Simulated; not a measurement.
## NiSb under a change: ↑↓↓↑ start, q = (0, 0, 1/2), 8 atoms

Base system: NiSb in the NiAs type structure (space group P6_3/mmc, No. 194; a = 3.917 Å, c = 5.069 Å; non-magnetic).

Now apply this change: the moments start antiparallel in the pattern ↑↓↓↑ (successive Ni layers along c) in an 8-atom cell (cell doubled with q = (0, 0, 1/2) in the reciprocal basis of the base), and the cell is relaxed again.

All numbers come from PBEsol (plane waves to 420 eV, PAW, no spin-orbit coupling). k-mesh 14×14×9 (Γ-centred); smearing 0.05 eV (Fermi–Dirac).

* **Volume per atom**: 16.83 Å³ (base 16.84 Å³)
* **Lattice parameter a**: 3.917 Å (base 3.917 Å)
* **Space group (of the atoms, moments ignored)**: P6_3/mmc (No. 194) (base P6_3/mmc (No. 194))
* **Shortest interatomic distance**: 2.534 Å (base 2.534 Å)
* **Energy relative to the base (σ→0)**: 0.00 eV/atom
* **Band gap**: zero (base zero)

Whether these cells are dynamically stable was not tested. Seeded moments were not kept for ↑↓↓↑ start, q = (0, 0, 1/2), 8 atoms and the base. The final runs are not spin-polarised.

The program is a quantum-chemistry and plane-wave code.
